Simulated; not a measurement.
PtS2 under load (space group P-3m1), r2SCAN+D4 with spin-orbit coupling, rigid bands. Condition of this run: hydrostatic pressure 2 GPa (the target of the relaxation). Band gap 0.49 eV, N_c = 4.60e19 cm⁻³ and N_v = 1.87e19 cm⁻³ at 300 K, conductivity masses along x (a = (3.55, 0.00, 0.00) Å; b = (-1.78, 3.08, 0.00) Å; c = (0.00, 0.00, 4.86) Å) of 0.393 mₑ (electrons) and 0.912 mₑ (holes). Take k_BT = 0.02585 eV.

**Question.** Find the intrinsic carrier density and the intrinsic Fermi level.

**Answer.** n_i = √(N_c N_v) exp(−E_g/2k_BT) = 2.93e19 × exp(−9.48) = 2.2e15 cm⁻³. The level lies (k_BT/2) ln(N_v/N_c) = -12 meV from mid-gap (positive towards the conduction band). Each 0.1 eV added to the gap lowers n_i by a factor of 6.9.

**Question.** A film of it is 5 nm thick, with its normal along the direction named. Estimate the confinement energies in an infinite well.

**Answer.** ħ²π²/(2m t²) = 0.376 eV·nm²/(m/mₑ × t²) gives 38.3 meV for electrons and 16.5 meV for holes, so the gap would widen to about 0.54 eV. Finite barriers and nonparabolic bands lower this, and with several valleys or bands the heaviest mass along the normal sets the lowest level, not this average.

**Question.** What thermal injection velocity √(2k_BT/πm) limits a ballistic channel along the direction named?

**Answer.** 8.58e6 cm/s for electrons and 5.63e6 cm/s for holes, a ratio of √(m_h/m_e) = 1.52, for dilute carriers.

Rigid bands with the computed gap; masses take one relaxation time for all states. Geometry: cell and atoms relaxed with r2SCAN+D4.

Computed structure with no diffraction record at hand here (it may be known, metastable or hypothetical): PtS2 under load (space group P-3m1).
